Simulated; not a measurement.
The parent structure is CaS in the rock salt structure (space group Fm-3m, No. 225; a = 5.712 Å). Axes: x, y, z lie along the cube axes.

All numbers come from plane-wave PAW DFT at the PBE level (unnamed code 420 eV), no spin-orbit coupling.

It is then changed as follows: every lattice vector is stretched by 1.50 %, atoms relaxed at fixed cell.

Task: Predict the stress tensor and what it implies for the stiffness.

Result: Stress of the strained cell less that of the base (GPa, compression positive):
```
  -2.32    0.00    0.00
   0.00   -2.32    0.00
   0.00    0.00   -2.32
```

Then B = −ΔP/(ΔV/V₀) with ΔV/V₀ = 0.0457 gives secant stiffness values (nonlinear terms included at this strain): B ≈ 51 GPa.

As a check, the harmonic strain energy −½ V₀ Δσ:ε is 7.6 meV/atom; the computed energy rise is 8.1 meV/atom.

No phonon test of stability was made.
